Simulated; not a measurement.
Cell and atoms of 3C silicon carbide, Ga on a C site: The frame is taken from a snapshot of dynamics held at 350 K (mean kinetic temperature of the stretch 328 K), run with the CHGNet potential and a short-range wall. The name is that of the starting crystal, which the dynamics can distort; the cell is held at a set size, which can lie a per cent or two off the relaxed lattice, and any defect was built in by hand and is neutral. The stretch lasted under a few ps.

```xyz
64
Lattice="8.7640 0.0000 0.0000 0.0000 8.7640 0.0000 0.0000 0.0000 8.7640" Properties=species:S:1:pos:R:3 pbc="T T T"
Si     0.0739     0.0295     0.0326
C      1.2008     1.0974     3.2272
Si     0.0305     2.1902     2.2288
C      1.0952     3.2380     1.1251
Si     2.1199     8.7384     2.2505
C      3.2555     1.0315     1.0225
Si     2.2179     2.1725     0.0537
C      3.1541     3.2294     3.1251
Si     0.0922     0.0648     4.4445
C      1.1064     1.1035     7.6815
Si     8.7635     2.2125     6.5861
C      1.0158     3.2450     5.3767
Si     2.2747     0.0045     6.5424
C      3.3754     1.1267     5.4177
Si     2.2359     2.1220     4.3057
C      3.2082     3.3567     7.7324
Si     0.2225     4.1079     8.4943
C      1.0729     5.4646     3.3707
Si     0.1245     6.8187     2.4793
C      1.0870     7.7110     1.0986
Si     2.0816     4.3795     2.1858
C      3.2868     5.4816     1.2002
Si     2.1323     6.5414     0.0854
C      3.2638     7.6806     3.2834
Si     8.7363     4.3514     4.3549
C      1.1770     5.3992     7.5677
Si     0.1582     6.6155     6.6578
C      1.1558     7.8304     5.4886
Si     2.1037     4.3292     6.4824
C      3.3512     5.3922     5.3715
Si     2.3019     6.5698     4.4198
C      3.2431     7.6029     7.7009
Si     4.3339     8.7589     8.6977
C      5.4785     1.0441     3.2765
Si     4.3439     2.1757     2.1650
C      5.4378     3.2780     1.0897
Si     6.5728     0.0499     2.2015
C      7.6123     1.1667     0.9765
Si     6.5064     2.2349     8.7188
C      7.7072     3.2373     3.3302
Si     4.3702     8.7182     4.3668
C      5.4513     1.1527     7.6896
Si     4.3171     2.2816     6.5809
C      5.5076     3.3665     5.4480
Si     6.6074     0.0922     6.6091
C      7.6288     1.1398     5.4677
Si     6.5588     2.1049     4.4322
C      7.6425     3.2463     7.5648
Si     4.3903     4.4259     0.0893
C      5.5011     5.3947     3.4682
Si     4.3808     6.6108     2.1750
C      5.3645     7.7035     0.9818
Si     6.3178     4.1101     2.4460
Ga     7.6838     5.4065     1.0558
Si     6.4356     6.7907     8.5327
C      7.6704     7.8449     3.3701
Si     4.3149     4.2948     4.3144
C      5.4841     5.4980     7.6043
Si     4.3473     6.6155     6.6319
C      5.4589     7.7008     5.5791
Si     6.6137     4.4490     6.4478
C      7.8101     5.5355     5.5029
Si     6.5864     6.5585     4.4287
C      7.7658     7.7396     7.6428
```

These are PBE, scalar-relativistic without spin-orbit coupling (plane waves to 420 eV, PAW) values and carry that method's errors. Sampling: a 2×2×2 Γ-centred mesh; Fermi-Dirac width 0.02 eV; collinear spin, started from a total moment of 1 μB (at the end a net moment of 0.3 μB).

Q: What static pressure (without the ions' kinetic part) does the frame have on this sampling and cutoff?

A: 5.89 GPa

Q: List the forces that the calculation returns.

A: 
| atom | Fx | Fy | Fz |
|---|---|---|---|
| Si1 | -1.77 | 0.68 | -0.90 |
| C2 | -2.89 | 0.14 | 1.54 |
| Si3 | -1.11 | -0.22 | -1.29 |
| C4 | 0.63 | -0.38 | -0.76 |
| Si5 | 2.75 | -0.25 | -2.58 |
| C6 | 0.38 | 0.12 | 1.76 |
| Si7 | -0.58 | 0.03 | -0.72 |
| C8 | 2.01 | 0.43 | 2.21 |
| Si9 | -1.97 | 1.14 | -0.66 |
| C10 | 0.92 | 0.33 | -0.56 |
| Si11 | -0.25 | -1.38 | -1.10 |
| C12 | 1.75 | -0.77 | 0.87 |
| Si13 | -0.36 | 1.34 | 1.34 |
| C14 | -1.03 | 0.04 | 0.83 |
| Si15 | -0.54 | 1.41 | 1.02 |
| C16 | 0.84 | -0.51 | -0.86 |
| Si17 | -1.43 | 1.25 | 1.45 |
| C18 | 1.20 | 0.96 | -0.28 |
| Si19 | -0.58 | -1.50 | -1.55 |
| C20 | 0.28 | -0.62 | 1.03 |
| Si21 | 0.44 | 0.79 | -0.10 |
| C22 | -0.84 | -0.02 | -0.87 |
| Si23 | 0.90 | -0.48 | -1.00 |
| C24 | 0.55 | -0.35 | -0.07 |
| Si25 | 0.04 | 0.95 | 0.55 |
| C26 | 0.20 | 1.77 | 1.48 |
| Si27 | -1.71 | 0.45 | -1.73 |
| C28 | 0.62 | -3.34 | 0.15 |
| Si29 | 2.55 | -0.04 | -0.72 |
| C30 | -1.59 | 1.15 | 2.34 |
| Si31 | -1.65 | -0.37 | -0.17 |
| C32 | -0.53 | 0.75 | -0.38 |
| Si33 | -0.30 | 0.85 | 0.39 |
| C34 | -0.90 | 1.18 | 0.24 |
| Si35 | -0.27 | -1.48 | -0.86 |
| C36 | -0.77 | -0.85 | 0.06 |
| Si37 | -0.02 | -0.40 | -1.89 |
| C38 | 1.31 | -0.93 | 2.44 |
| Si39 | 1.00 | 0.42 | 0.01 |
| C40 | -1.25 | -1.21 | 0.23 |
| Si41 | 1.23 | 0.44 | 0.39 |
| C42 | -0.74 | -0.45 | -0.99 |
| Si43 | 1.41 | 0.00 | 0.23 |
| C44 | -1.13 | -1.95 | -0.26 |
| Si45 | -0.24 | -0.69 | -0.46 |
| C46 | 2.01 | -1.05 | 1.01 |
| Si47 | -0.42 | 1.69 | -0.96 |
| C48 | -0.83 | 0.18 | -0.07 |
| Si49 | -0.40 | 0.31 | -1.84 |
| C50 | -1.12 | 1.81 | -2.22 |
| Si51 | 0.72 | -0.44 | 0.81 |
| C52 | 1.46 | 0.12 | 2.11 |
| Si53 | 2.28 | 1.41 | -0.59 |
| Ga54 | 0.15 | 0.15 | 0.61 |
| Si55 | 0.54 | -0.61 | 0.88 |
| C56 | -0.40 | -0.97 | 0.57 |
| Si57 | 0.31 | 0.00 | 0.41 |
| C58 | -0.67 | -0.62 | 0.27 |
| Si59 | 0.37 | -1.89 | -1.61 |
| C60 | 0.33 | -0.19 | -1.15 |
| Si61 | 0.04 | -0.05 | 1.84 |
| C62 | -0.96 | 0.20 | -0.44 |
| Si63 | 0.47 | 1.10 | 0.78 |
| C64 | -0.42 | 0.39 | -0.24 |
(forces in eV/Å)
